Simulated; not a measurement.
Start of a relaxation of ZrSe2 on ZrSe2 (ZrSe2 octahedral (1T); facing Se atop Se, which symmetry holds and which is mostly a maximum against sliding):

```yaml
crystal:
  lattice:
    - [3.75505, 0.00000, 0.00000]
    - [-1.87752, 3.25197, 0.00000]
    - [0.00000, 0.00000, 27.42000]
  atoms:
    - { symbol: Se, position: [0.66667, 0.33333, 0.32823] }
    - { symbol: Zr, position: [0.00000, 0.00000, 0.38585] }
    - { symbol: Se, position: [0.33333, 0.66667, 0.44347] }
    - { symbol: Se, position: [0.33333, 0.66667, 0.55653] }
    - { symbol: Zr, position: [0.66667, 0.33333, 0.61415] }
    - { symbol: Se, position: [0.00000, 0.00000, 0.67177] }
```

Computed with PBE+D3(BJ) (plane waves to 420 eV, PAW). No spin–orbit coupling. Its k-point mesh 9×9×1, Fermi–Dirac width 0.01 eV. A dipole correction is on.

Held fixed: the whole cell; free forces relaxed under 0.012 eV/Å.

**Question.** What does it relax into, and how much energy is released?

**Answer.** The energy falls by 0.050 eV, and the end has space group P-3m1, which the start had and the run cannot lower; the largest move of an atom within the cell is 0.203 Å (Se1).

```yaml
crystal:
  lattice:
    - [3.75505, 0.00000, 0.00000]
    - [-1.87752, 3.25197, 0.00000]
    - [0.00000, 0.00000, 27.42000]
  atoms:
    - { symbol: Se, position: [0.66667, 0.33333, 0.32081] }
    - { symbol: Zr, position: [0.00000, 0.00000, 0.37893] }
    - { symbol: Se, position: [0.33333, 0.66667, 0.43683] }
    - { symbol: Se, position: [0.33333, 0.66667, 0.56317] }
    - { symbol: Zr, position: [0.66667, 0.33333, 0.62107] }
    - { symbol: Se, position: [0.00000, 0.00000, 0.67919] }
```
